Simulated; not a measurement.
Cu vacancy + Al vacancy in CuAl2 (I4/mcm) (start: the Cu site; Al 2.59 Å away; 48-site cell, 4×4×4 shifted sampling), charge 0. All values below come from PBE, PAW (plane waves to 420 eV).

| Property | Value |
|---|---|
| total energy of the defect cell | -116045.6640 eV |
| total energy of the perfect cell | -123210.7441 eV |
| μ(Cu) in fcc Cu, atoms added −1 | -6625.1754 eV |
| μ(Al) in fcc Al, atoms added −1 | -537.5045 eV |
| Δμ(Cu), Cu-rich | -0.394 eV |
| Δμ(Al), Cu-rich | -0.044 eV |

Q: Work out the formation energy.

A: E_f = E(defect) − E(perfect) − Σ n μ = 7165.080 − (7163.117) = 1.96 eV.
